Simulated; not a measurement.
ZnSe under load (space group I-4m2), the program with PBEsol with spin-orbit coupling, rigid bands. Condition of this run: biaxial stress xx = yy = 1 GPa (compression positive) (the target of the relaxation). Band gap 1.12 eV, N_c = 7.81e17 cm⁻³ and N_v = 1.01e19 cm⁻³ at 300 K, conductivity masses along z (a = (0.00, 2.78, 2.86) Å; b = (2.78, 0.00, 2.86) Å; c = (2.78, 2.78, 0.00) Å) of 0.104 mₑ (electrons) and 0.744 mₑ (holes). Take k_BT = 0.02585 eV.

Find the intrinsic carrier density and the intrinsic Fermi level.

n_i = √(N_c N_v) exp(−E_g/2k_BT) = 2.81e18 × exp(−21.66) = 1.1e9 cm⁻³. The level lies (k_BT/2) ln(N_v/N_c) = 33 meV from mid-gap (positive towards the conduction band). Each 0.1 eV added to the gap lowers n_i by a factor of 6.9.

What thermal injection velocity √(2k_BT/πm) limits a ballistic channel along the direction named?

1.67e7 cm/s for electrons and 6.24e6 cm/s for holes, a ratio of √(m_h/m_e) = 2.67, for dilute carriers.

Rigid bands with the computed gap; masses take one relaxation time for all states.
